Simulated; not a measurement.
The reference is NbSi2 (space group P6_422, No. 181; a = 4.7675 Å, c = 6.5759 Å).

Computed with DFT with PBEsol, PAW potentials and a 420 eV plane-wave cutoff, scalar-relativistic without spin-orbit coupling.

For the base:

The c/a ratio comes out as 1.379 and the volume per atom is 14.38 Å³.

Now apply this change: Tl takes the place of Nb on all its sites, then cell and atoms are relaxed.

### Question
How does this affect the c/a ratio?

### Answer
The c/a ratio falls by 0.389 to 0.990.

### Question
What does the calculation give for the volume per atom after the change?

### Answer
The volume per atom increases by 8.554 Å³ (14.38 Å³ → 22.94 Å³).

Stability against distortions was not tested. As relaxed here, TlSi2 is a hypothetical phase, not in the database extracts checked. The final runs are not spin-polarised. An odd electron count without spin: TlSi2 and NbSi2. TlSi2 changed shape or symmetry markedly on relaxing and may have left the parent's structure type.
